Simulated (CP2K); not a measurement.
Worked example: self-consistent single point of MgSe (F-43m, 2 atoms in the cell) in CP2K.

Computed with CP2K with LDA (Pade form), GPW, DZVP-MOLOPT-SR-GTH basis, GTH-PADE potentials (GTH_POTENTIALS).

```
MgSe
1.0
    4.19870     0.00000     0.00000
    2.09935     3.63618     0.00000
    2.09935     1.21206     3.42822
Mg Se
1 1
Cartesian
  0.00000   0.00000   0.00000
  2.09935   1.21206   0.85706
```

Reference input (self-consistent single point, DFT PBEsol, GPW, DZVP-MOLOPT-SR-GTH basis, GTH-PBE potentials (GTH_POTENTIALS)): CUTOFF = 1000 Ry; REL_CUTOFF = 40 Ry; SMEAR/METHOD = FERMI_DIRAC; ELECTRONIC_TEMPERATURE = 232.09 K; KPOINTS/SCHEME = MONKHORST-PACK 7 7 7; XC_FUNCTIONAL = PBE:PBESOL; Mg/BASIS_SET = DZVP-MOLOPT-SR-GTH-q10; Mg/POTENTIAL = GTH-PBE-q10; Se/BASIS_SET = DZVP-MOLOPT-SR-GTH-q6; Se/POTENTIAL = GTH-PBE-q6; METHOD = GPW; EPS_DEFAULT = 1e-11. This run's input differs from it in these lines:

```diff
@@ -43,6 +43,3 @@
     &XC
-      &XC_FUNCTIONAL
-        &PBE
-          PARAMETRIZATION PBESOL
-        &END PBE
+      &XC_FUNCTIONAL PADE
       &END XC_FUNCTIONAL
@@ -77,3 +74,3 @@
       BASIS_SET DZVP-MOLOPT-SR-GTH-q10
-      POTENTIAL GTH-PBE-q10
+      POTENTIAL GTH-PADE-q10
     &END KIND
@@ -81,3 +78,3 @@
       BASIS_SET DZVP-MOLOPT-SR-GTH-q6
-      POTENTIAL GTH-PBE-q6
+      POTENTIAL GTH-PADE-q6
     &END KIND
```

Output (repeated stretches shortened):

```
 SCF WAVEFUNCTION OPTIMIZATION

  Step     Update method      Time    Convergence         Total energy    Change
     1 NoMix/Diag. 0.30E+00      -     1.78142360       -72.8242291423 -7.28E+01
     2 Broy./Diag. 0.30E+00      -     0.04759655       -72.6295264053  1.95E-01
     3 Broy./Diag. 0.30E+00      -     0.11312040       -72.6618595141 -3.23E-02
     4 Broy./Diag. 0.30E+00      -     0.00462160       -72.7488579141 -8.70E-02
     5 Broy./Diag. 0.30E+00      -     0.00269320       -72.7485556479  3.02E-04
     6 Broy./Diag. 0.30E+00      -     0.00078035       -72.7287563272  1.98E-02
     7 Broy./Diag. 0.30E+00      -     0.00009533       -72.7215847344  7.17E-03
     8 Broy./Diag. 0.30E+00      -     0.00017339       -72.7247761155 -3.19E-03
     9 Broy./Diag. 0.30E+00      -     0.00000683       -72.7260005096 -1.22E-03
    10 Broy./Diag. 0.30E+00      -     0.00000932       -72.7260164750 -1.60E-05
    11 Broy./Diag. 0.30E+00      -     0.00000063       -72.7260200623 -3.59E-06
  *** SCF run converged in    11 steps ***

  Overlap energy of the core charge distribution:               0.00000000000000
  Self energy of the core charge distribution:               -153.63876785524087
  Core Hamiltonian energy:                                     45.02824816499157
  Hartree energy:                                              46.33213233769207
  Exchange-correlation energy:                                -10.44763270973818
  Electronic entropic energy:                                  -0.00000000000007
  Fermi energy:                                                 0.08877233740254

  Total energy:                                               -72.72602006229549
  Total energy (extrapolated to T->0):                        -72.72602006229546

                     Mulliken Population Analysis

   [... lines left out ...]

 STRESS| Analytical stress tensor [bar]
 STRESS|                        x                   y                   z
 STRESS|      x       -4.57329509343E+03   8.04942257045E+00   5.69179747929E+00
 STRESS|      y        8.04942257045E+00  -4.58296764433E+03   3.25796302489E+00
 STRESS|      z        5.69179747929E+00   3.25796302489E+00  -4.58510839763E+03
 STRESS| 1/3 Trace                                            -4.58045704513E+03
```

The run converged in 11 iterations. Against the reference run the pressure goes from 1.65 to -0.46 GPa, and the gap on the mesh goes from 2.366 to 2.280 eV. Symmetry makes the forces zero in this structure, so the reference run's largest force of 0.010 eV/Å is numerical noise, not an effect of the functional.

The starting cell comes from a database of computed structures (which also holds hypothetical and non-ambient phases and stackings), without a prior relaxation at this level. Values carry the incompleteness of an atom-centred basis.
